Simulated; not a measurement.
**Au: response to strain**

The parent structure is Au in the fcc (Cu type) structure (space group Fm-3m, No. 225).

```yaml
crystal:
  lattice:
    - [0.00000, 2.06204, 2.06204]
    - [2.06204, 0.00000, 2.06204]
    - [2.06204, 2.06204, 0.00000]
  atoms:
    - { symbol: Au, position: [0.00000, 0.00000, 0.00000] }
```

Cartesian axes are those of the cell as printed.

Strains are applied to the cell and any free atomic positions relax; under biaxial strain the out-of-plane vector relaxes too.

The values are results of r2SCAN, PAW, 500 eV (no spin-orbit coupling), not measurements.

Notes on the quantities. pressure: mean of the normal stresses, compression positive.

| variant | pressure | volume per atom |
|---|---|---|
| base | 0.0 GPa | 17.54 Å³ |
| biaxial strain −1.01 %, plane normal [001], relaxed out of plane | 0.4 GPa | 17.50 Å³ |
| isotropic strain +1.13 % | (withheld) | 18.14 Å³ |
| isotropic strain +1.73 % | -6.7 GPa | 18.46 Å³ |
| uniaxial strain ε_yy = +2.35 % | -3.3 GPa | 17.95 Å³ |
| uniaxial strain ε_zz = −1.35 % | 2.2 GPa | 17.30 Å³ |

Task: Complete the table.

Result: 
- isotropic strain +1.13 %, pressure: -4.7 GPa

Without a gap, meshes like the base's 19×19×19 leave anisotropic stresses uncertain by several tenths of a GPa, and small strain energies with them. Stability under load was not tested beyond the relaxation.
